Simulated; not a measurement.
# CsCl, response to strain

Take CsCl in the CsCl type structure (space group Pm-3m, No. 221; a = 4.205 Å) as the base. Axes: x, y, z lie along the cube axes.

Strains are applied to the cell and any free atomic positions relax; under biaxial strain the out-of-plane vector relaxes too; under stress the whole cell relaxes.

Computed with PBE/PAW, no spin-orbit coupling.

Notes on the quantities. energy relative to the base: free energy F; pressure: mean of the normal stresses, compression positive.

```tsv
change	band gap	energy relative to the base	shortest interatomic distance	space group	pressure
base	5.01 eV	0 meV/atom	3.642 Å	Pm-3m (No. 221)	0.01 GPa
biaxial strain −0.56 %, plane normal [001], relaxed out of plane	5.04 eV	+0.3 meV/atom	3.631 Å	P4/mmm (No. 123)	0.14 GPa
isotropic strain −3.45 %	5.36 eV	+21 meV/atom	3.516 Å	Pm-3m (No. 221)	1.99 GPa
uniaxial strain ε_xx = +1.90 %	4.91 eV	+1.3 meV/atom	3.665 Å	P4/mmm (No. 123)	-0.25 GPa
uniaxial strain ε_yy = −2.64 %	5.06 eV	+2.8 meV/atom	3.610 Å	P4/mmm (No. 123)	0.42 GPa
uniaxial strain ε_yy = +2.51 %	4.87 eV	+2.2 meV/atom	3.673 Å	P4/mmm (No. 123)	-0.33 GPa
uniaxial stress, 5 GPa tension along z	3.66 eV	+135 meV/atom	3.903 Å	P4/mmm (No. 123)	–
tensor shear ε_xz = +2.16 %	5.00 eV	+1.1 meV/atom	3.590 Å	Cmmm (No. 65)	0.05 GPa
tensor shear ε_xy = −3.05 %	5.00 eV	+2.1 meV/atom	3.568 Å	Cmmm (No. 65)	0.10 GPa
tensor shear ε_yz = −0.75 %	5.01 eV	+0.1 meV/atom	3.624 Å	Cmmm (No. 65)	0.01 GPa
```

Stability under load was not tested beyond the relaxation. Under uniaxial stress, 5 GPa tension along z the cell changed shape so far that it is another structure.
